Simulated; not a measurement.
Consider BP in the zinc blende structure (space group F-43m, No. 216; a = 4.520 Å).

Perturbation: Li replaces 75.0 % of the B, ordered in a cell of 8 atoms (starting symmetry P-4m2) and fully relaxed.

The other end (x = 1) is LiP in the zinc blende structure (space group F-43m, No. 216; a hypothetical phase, not in the database extracts checked): 20.18 Å³/atom, gap zero; this end may not be an ambient phase.

Levels (PAW): PBEsol (420 eV, without spin-orbit coupling); r2SCAN (500 eV, without spin-orbit coupling).

The geometry is relaxed with PBEsol.

| Quantity | Value |
|---|---|
| PBEsol pressure | 0.0 GPa |

With r2SCAN at the same geometry, the pressure goes from zero to 1.7 GPa.

Single points use the geometry relaxed with PBEsol. Their cutoffs differ, which shifts pressures a little. Each cell is one ordered arrangement of few atoms, which overstates ordering effects compared with a random alloy. No phonon test of stability was made. The final runs are not spin-polarised. Under x(Li) = 0.75, 8 atoms, P-4m2 the cell changed shape so far that it is another structure.
